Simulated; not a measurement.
Starting geometry of a relaxation of a model of amorphous Hf₁₈O₃₉Y₂, as a machine-learned potential (CHGNet) left it. It is a model cell: composition and starting density were chosen by hand, and all elements were melted together.

```
CELL_PARAMETERS angstrom
      9.17614     0.00000     0.00000
      0.00000     9.17614     0.00000
      0.00000     0.00000     9.17614
ATOMIC_POSITIONS crystal
  Hf 0.77061 0.91001 0.03859
  Hf 0.61565 0.44888 0.30875
  Hf 0.91961 0.03452 0.34489
  Hf 0.54816 0.86927 0.38578
  Hf 0.28225 0.37756 0.10840
  Hf 0.76751 0.36772 0.67351
  Hf 0.44230 0.61618 0.59247
  Hf 0.88068 0.26588 0.06546
  Hf 0.94477 0.61562 0.14679
  Hf 0.47167 0.06739 0.08954
  Hf 0.57559 0.01562 0.72549
  Hf 0.36003 0.22879 0.43269
  Hf 0.49336 0.71329 0.99146
  Hf 0.27913 0.19150 0.78701
  Hf 0.95027 0.05932 0.71361
  Hf 0.13359 0.74802 0.43017
  Hf 0.02991 0.37253 0.45234
  Hf 0.13472 0.90073 0.09165
  O  0.71746 0.15771 0.66909
  O  0.63111 0.52836 0.71179
  O  0.05564 0.43802 0.05772
  O  0.14979 0.70478 0.20703
  O  0.34079 0.87570 0.04710
  O  0.19944 0.28586 0.59488
  O  0.02718 0.74075 0.96076
  O  0.12157 0.95297 0.31697
  O  0.13587 0.03098 0.81975
  O  0.69719 0.12843 0.08587
  O  0.72644 0.69282 0.96615
  O  0.77582 0.45048 0.15108
  O  0.47405 0.29221 0.22602
  O  0.95800 0.04566 0.08305
  O  0.20685 0.34957 0.31927
  O  0.96723 0.16200 0.52564
  O  0.58588 0.85742 0.16974
  O  0.94199 0.50626 0.67768
  O  0.56675 0.92074 0.92200
  O  0.43739 0.54474 0.11911
  O  0.26470 0.15870 0.06424
  O  0.58633 0.81290 0.62450
  O  0.90606 0.25415 0.84214
  O  0.40141 0.09332 0.61283
  O  0.37988 0.66924 0.80712
  O  0.81001 0.93049 0.81402
  O  0.58992 0.64415 0.39412
  O  0.87620 0.81938 0.21589
  O  0.42593 0.04462 0.31799
  O  0.21318 0.58713 0.57791
  O  0.47381 0.40428 0.49389
  O  0.27453 0.38902 0.88163
  O  0.72356 0.98847 0.42455
  O  0.47669 0.16409 0.87427
  O  0.98282 0.85851 0.57043
  O  0.94787 0.24283 0.27509
  O  0.35142 0.78362 0.46209
  O  0.77354 0.38458 0.45768
  O  0.98658 0.57458 0.36908
  Y  0.79795 0.71296 0.71464
  Y  0.14493 0.57057 0.81048
```

Level of theory: PBE, scalar-relativistic without spin-orbit coupling (plane waves to 420 eV, PAW). Sampling: the zone centre alone; Fermi-Dirac width 0.02 eV; no spin polarisation. The cell may change its volume and shape.

Cut-offs for bonds: Hf-Hf 3.34 Å, Hf-O 2.68 Å, Hf-Y 3.54 Å, O-O 1.58 Å, O-Y 2.82 Å, Y-Y 3.74 Å. Two cations that share two anions don't count as bonded, nor two that share one unless they lie closer than Hf-Hf 3.25 Å, Hf-Y 3.45 Å, Y-Y 3.64 Å.

What does the relaxation do?

The energy falls by 51 meV/atom in 18 steps, and the largest force component goes from 0.43 to 0.018 eV/Å. Self-consistency was reached. The volume changes by +0.2 %, to 774.1 Å³ (the energy change holds a step of up to some meV/atom where a fresh plane-wave basis is taken at the new cell). Stress components of up to 0.0 GPa stay. Mean coordination at one set of cut-offs (metal atoms count anions alone where O, N, F or Cl are present): Hf 6.22 to 6.44, O 3.18 to 3.31, Y 6.00 to 6.50.

Which 6 atoms move most, and how (Å, apart from the cell's own change and a common shift)?


```
atom     dx     dy     dz
----  -----  -----  -----
Y58    0.03   0.08  -1.36
O32    0.18  -0.18  -0.75
O45    0.51   0.17  -0.17
O29    0.04  -0.26   0.46
O27    0.21   0.08  -0.43
O21   -0.19  -0.26   0.35
```
